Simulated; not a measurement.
```yaml
crystal:
  lattice:
    - [4.42790, 0.00000, 0.00000]
    - [0.00000, 6.25722, 0.00000]
    - [0.00000, 0.00000, 26.89910]
  atoms:
    - { symbol: Hg, position: [0.00000, 0.02443, 0.01280] }
    - { symbol: Se, position: [0.50000, 0.25347, 0.99755] }
    - { symbol: Hg, position: [0.50000, 0.49447, 0.07951] }
    - { symbol: Se, position: [0.00000, 0.74371, 0.08640] }
    - { symbol: Hg, position: [0.00000, 0.00235, 0.16891] }
    - { symbol: Se, position: [0.50000, 0.25055, 0.16485] }
    - { symbol: Hg, position: [0.50000, 0.49656, 0.24738] }
    - { symbol: Se, position: [0.00000, 0.74705, 0.24945] }
    - { symbol: Hg, position: [0.00000, 0.99983, 0.33154] }
    - { symbol: Se, position: [0.50000, 0.24935, 0.33065] }
    - { symbol: Hg, position: [0.50000, 0.49748, 0.41331] }
    - { symbol: Se, position: [0.00000, 0.74778, 0.41331] }
    - { symbol: Hg, position: [0.00000, 0.99983, 0.49508] }
    - { symbol: Se, position: [0.50000, 0.24935, 0.49597] }
    - { symbol: Hg, position: [0.50000, 0.49656, 0.57924] }
    - { symbol: Se, position: [0.00000, 0.74705, 0.57717] }
    - { symbol: Hg, position: [0.00000, 0.00235, 0.65772] }
    - { symbol: Se, position: [0.50000, 0.25055, 0.66177] }
    - { symbol: Hg, position: [0.50000, 0.49447, 0.74711] }
    - { symbol: Se, position: [0.00000, 0.74371, 0.74022] }
    - { symbol: Hg, position: [0.00000, 0.02443, 0.81382] }
    - { symbol: Se, position: [0.50000, 0.25347, 0.82907] }
    - { symbol: Ag, position: [0.50000, 0.46939, 0.91331] }
    - { symbol: I, position: [0.00000, 0.76184, 0.91331] }
```

Level of theory: PBE (plane waves to 420 eV, PAW). No spin–orbit coupling; with elements this heavy it can move edges by tenths of an eV. Its k-point mesh 7×5×1, Fermi–Dirac width 0.01 eV.

**Question.** This cell holds two materials in layers. Name them, and give its gap.

**Answer.** A (110) superlattice of 11 layers of HgSe and 1 of AgI (both in the zinc blende type), in-plane lattice that of HgSe; the cell holds Hg11Se11Ag1I1 (AgI held in this type, which need not be the stable form).
- strain of bulk AgI held on this lattice, in plane and along the normal: -5.52 and -5.59 %, then +6.51 %
- PBE gap of the superlattice over the mesh and listed points off it: under 0.05 eV
